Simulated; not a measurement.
Subject: the formation energy of GaAs (P6₃/mmc) from the elements. Reaction: Ga (Cmce) + As (R-3m) → GaAs (P6₃/mmc). A negative value means that the right-hand side lies lower. The value is per atom of the solid.

GaAs (P6₃/mmc), 4 atoms in the cell; this is a hypothetical structure built by hand, with flat layers of Ga and As that its symmetry keeps from buckling (the stable form of GaAs is zincblende), k-point mesh 12×12×4 on the run's own vectors.
```yaml
crystal:
  lattice:
    - [4.33239, 0.00000, 0.00000]
    - [-2.16619, 3.75196, 0.00000]
    - [0.00000, 0.00000, 5.50958]
  atoms:
    - { symbol: Ga, position: [0.33333, 0.66667, 0.25000] }
    - { symbol: Ga, position: [0.66667, 0.33333, 0.75000] }
    - { symbol: As, position: [0.33333, 0.66667, 0.75000] }
    - { symbol: As, position: [0.66667, 0.33333, 0.25000] }
```

Ga (Cmce), 4 atoms in the cell, k-point mesh 16×16×14 on the run's own vectors. Conventional cell: a = 4.512 Å, b = 7.630 Å, c = 4.507 Å, α = β = γ = 90.00°.

As (R-3m), 2 atoms in the cell, k-point mesh 12×12×12 on the run's own vectors. Conventional cell: a = b = 3.784 Å, c = 10.104 Å, α = β = 90.00°, γ = 120.00°.

Computed with an electronic-structure code (plane waves, PAW), the program's default PAW set, cutoff 420 eV, 500 eV for r2SCAN. The structures are at rest with PBE+D3(BJ); other levels are single points on them. Neutral cells; Fermi-Dirac smearing of at most 0.10 eV in the solids, energies taken to zero width. The lattices are those relaxed with PBE+D3(BJ), so at other levels the solids can be strained, which adds to the spread. A dispersion term (D3(BJ), or D4 for r2SCAN) was computed beside these levels and is taken off wherever the name lacks it. No zero-point or thermal terms.

**Question.** Predict the value from r2SCAN.

**Answer.** -0.06 eV/atom, for Ga (Cmce) + As (R-3m) → GaAs (P6₃/mmc).

**Question.** List the value at the remaining levels and say how far they part.

**Answer.** 
```csv
Method,value (eV/atom),less r2SCAN
PBE+D3(BJ),0.02,0.08
r2SCAN+D4,-0.05,0.01
```

The levels shown span 0.08 eV/atom, from r2SCAN (-0.06) to PBE+D3(BJ) (0.02).

The program is an electronic-structure code.
